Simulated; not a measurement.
**Worked sum: formation energy of Li3HSe (anti-perovskite, Pm-3m) from the elements**

We look at the formation energy of Li3HSe (anti-perovskite, Pm-3m) from the elements. Reaction: Se (P3₁21) + 3 Li (bcc) + 1/2 H2 (gas) → Li3HSe (anti-perovskite). Negative: the products are lower in energy. The value is per atom of the solid.

Li3HSe (anti-perovskite, Pm-3m), 5 atoms in the cell; this is a structure built by hand that this text hasn't matched to a measured one. Conventional cell: a = b = c = 3.829 Å, α = β = γ = 90.00°.

The program with PAW potentials; structures come from PBE+D3(BJ) relaxations, nuclei static, no net charge. The program runs with its default PAW set. Other levels take these structures. The lattices are those relaxed with PBE+D3(BJ), so at other levels the solids can be strained, which adds to the spread. The PBE runs included a D3(BJ) dispersion term, which is taken off here; the LDA runs had none.

Total energies of the cells in eV, at zero smearing width. They compare only within one column; the weights balance every element.

| cell | atoms | weight | PBE | LDA |
|---|---|---|---|---|
| Li3HSe (anti-perovskite) | 5 | +3 | -6103.45863 | -6008.63411 |
| Se (P3₁21) | 3 | −1 | -16407.14960 | -16149.75143 |
| Li (bcc) | 1 | −9 | -204.67771 | -201.63899 |
| H2 (gas) | 2 | −3/2 | -31.74439 | -30.95272 |

PBE: 3 × (-6103.45863) − (-16407.14960) − 9 × (-204.67771) − 3/2 × (-31.74439) = -13.510 eV; dividing by 15 atoms gives -0.90 eV/atom.

LDA: 3 × (-6008.63411) − (-16149.75143) − 9 × (-201.63899) − 3/2 × (-30.95272) = -14.971 eV; dividing by 15 atoms gives -1.00 eV/atom.

What follows from the PBE value: A formula unit of Li3HSe has 5 atoms, so it forms with -0.9007 × 5 = -4.503 eV, or -434.5 kJ/mol at 96.485 kJ/mol per eV.
